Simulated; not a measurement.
# Fault energy of cubic GaAs on sliding a {111} glide plane along <110>

Cell of 6 layers at fixed height, atoms free along the normal alone. Materials are held in the type named, stable or not.

Level of theory: PBE (plane waves to 420 eV, PAW). Spin–orbit coupling is left out; PBE gaps are too small against experiment.

| slide (a/2<110>) | γ (mJ/m²) |
|---|---|
| 0.1 | 639 |
| 0.2 | (withheld) |
| 0.3 | 2731 |
| 0.4 | 3220 |

Question: Fill in the missing entries.

Answer: 
- 0.2, γ (mJ/m²): 1840
